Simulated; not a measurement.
Structure of liquid or glassy (it is in mid-quench) W$_{24}$Si$_{24}$ (periodic cell): The frame is taken from the quench, at a set temperature of 1885 K (mean kinetic temperature of the ramp that ends there 1930 K), run with the CHGNet potential and a short-range wall. The volume is set by the preparation, not predicted. It is a model cell: composition and starting density were chosen by hand, and all elements were melted together. Levels lie close to the Fermi energy in this frame, and no moments were tried. The stretch lasted under a few ps.

```
CELL_PARAMETERS angstrom
      9.03195     0.00000     0.00000
      0.00000     9.03195     0.00000
      0.00000     0.00000     9.03195
ATOMIC_POSITIONS crystal
  W  0.55737 0.31100 0.76186
  W  0.90157 0.67486 0.87931
  W  0.28492 0.31028 0.58155
  W  0.32995 0.50811 0.78405
  W  0.77593 0.90067 0.73512
  W  0.52803 0.13694 0.48617
  W  0.40438 0.67906 0.06109
  W  0.29169 0.68428 0.53481
  W  0.07955 0.30196 0.35905
  W  0.60977 0.09608 0.00289
  W  0.27802 0.01396 0.60804
  W  0.54993 0.80077 0.59713
  W  0.29851 0.17781 0.88777
  W  0.03619 0.32180 0.85194
  W  0.00524 0.83884 0.44922
  W  0.58876 0.64003 0.83124
  W  0.36795 0.13237 0.22932
  W  0.79512 0.63916 0.52981
  W  0.89226 0.71395 0.21454
  W  0.58521 0.47491 0.50389
  W  0.36450 0.43135 0.30729
  W  0.80726 0.17411 0.45580
  W  0.61056 0.30204 0.23706
  W  0.97426 0.45264 0.11946
  Si 0.09223 0.03575 0.27491
  Si 0.12562 0.70693 0.04009
  Si 0.11823 0.20750 0.09653
  Si 0.74894 0.37214 0.94931
  Si 0.23798 0.44790 0.00865
  Si 0.83591 0.17255 0.16511
  Si 0.17008 0.62454 0.27710
  Si 0.29547 0.88853 0.34119
  Si 0.81737 0.38543 0.65277
  Si 0.60415 0.00299 0.25855
  Si 0.49973 0.04010 0.75914
  Si 0.66696 0.78125 0.04548
  Si 0.49598 0.41333 0.01671
  Si 0.38109 0.80465 0.80235
  Si 0.05950 0.13681 0.58915
  Si 0.08750 0.53536 0.65280
  Si 0.87469 0.94696 0.01420
  Si 0.06670 0.03643 0.86588
  Si 0.82214 0.15119 0.80272
  Si 0.26498 0.93333 0.04964
  Si 0.75373 0.89289 0.43015
  Si 0.82973 0.42754 0.35569
  Si 0.07054 0.77148 0.69607
  Si 0.62588 0.67767 0.29405
```

Level of theory: PBE, scalar-relativistic without spin-orbit coupling (plane waves to 420 eV, PAW). Sampling: one k-point at (1/4, 1/4, 1/4); Fermi-Dirac width 0.1 eV; no spin polarisation. One k-point is coarse where levels lie close to the Fermi energy, as here: forces can move by some tenths of an eV/Å on a denser mesh.

Problem. What static pressure (without the ions' kinetic part) does the frame have on this sampling and cutoff?

Solution. 6.51 GPa

Problem. Give the DFT forces beside those of the CHGNet potential, and the mean absolute difference of the components.

Solution. 
```
atom     Fx     Fy     Fz  Fx CHGNet  Fy CHGNet  Fz CHGNet
----  -----  -----  -----  ---------  ---------  ---------
W1    -0.18   0.48  -1.14       0.48      -0.08      -1.06
W2    -1.27  -1.57   0.22      -1.12      -1.68       1.07
W3    -0.20   0.11  -1.10       0.16       1.08      -0.50
W4     1.69   0.51  -1.95       1.68       1.14      -2.34
W5     1.04  -0.44  -0.06       1.44      -0.67      -0.48
W6    -0.93   0.03   2.09      -0.89      -0.14       1.23
W7    -0.43   0.60   0.85      -0.71       0.14       1.50
W8    -0.36  -1.41  -0.59      -0.15      -0.51      -0.75
W9     0.42   0.27  -0.59       0.89       0.26      -0.44
W10    0.67  -0.40  -0.19       1.04       0.05      -0.79
W11    0.90  -3.19   0.69       1.50      -4.89      -0.67
W12   -1.08   0.52  -1.43      -1.31       0.84      -3.09
W13    2.08   0.14   1.38       0.94       0.49       0.79
W14   -0.01   1.58  -1.43      -0.14       1.48      -1.77
W15    2.92   1.80  -0.57       4.49       1.49      -0.28
W16    3.08  -3.21  -1.15       3.04      -3.44      -1.56
W17   -1.62   0.25  -0.88      -2.68       0.51      -0.46
W18    3.05   1.76   1.32       2.80       1.51       2.77
W19   -0.38   0.30  -0.44      -0.10       0.75      -0.88
W20   -2.91  -1.55   0.23      -2.94      -1.40       1.04
W21    0.17   0.36  -0.50      -0.59       0.43      -0.68
W22    1.07  -1.55   0.48       1.14      -1.97       0.78
W23    0.90   0.35   0.25       1.06       0.41      -0.23
W24   -0.46  -0.33  -0.50      -0.40      -0.09      -1.13
Si25  -1.16  -0.80   0.86      -0.93      -0.82       0.99
Si26  -1.10   0.64  -1.26      -1.00       0.18      -0.99
Si27  -0.23   0.90  -0.25       0.10       1.21      -0.56
Si28   1.30   0.89   0.61       1.42       0.80       0.76
Si29  -2.13  -0.34   3.29      -1.91      -0.82       3.98
Si30   0.94   0.16   0.03       1.70       0.09       0.23
Si31  -0.38   0.31   1.44      -0.59       0.34       1.52
Si32   1.27  -0.67   0.89       0.59      -1.18       1.02
Si33   0.85   0.18   0.77       0.41       0.45       0.65
Si34   0.35  -0.52  -0.40       0.61      -0.10      -0.26
Si35   1.63  -0.21  -0.98       1.75      -0.48      -0.53
Si36   0.46   0.83   0.41       0.69       1.11       0.28
Si37  -0.18  -0.32   0.33      -0.39       0.01       0.07
Si38  -2.75  -0.02   0.60      -3.28       0.25       0.67
Si39  -2.91   1.31  -0.13      -4.06       1.55       0.08
Si40  -2.16  -3.28  -0.59      -1.90      -3.41      -0.55
Si41  -0.01  -0.82   0.55      -0.58      -0.97       0.65
Si42   0.54  -0.44  -0.85       0.48      -0.57      -1.20
Si43  -0.32   1.55  -0.48      -0.67       0.86      -0.39
Si44   0.49   0.42  -0.58       0.74       0.39      -0.17
Si45  -1.12   1.29  -0.44      -1.91       1.18       0.22
Si46  -0.10   1.26  -0.23       0.36       1.38      -0.35
Si47   0.33   2.82   1.50       0.52       3.48       1.43
Si48  -1.77  -0.56  -0.06      -1.76      -0.60       0.40
```
(forces in eV/Å)
Mean absolute difference 0.369 eV/Å against an r.m.s. DFT component of 1.22 eV/Å.
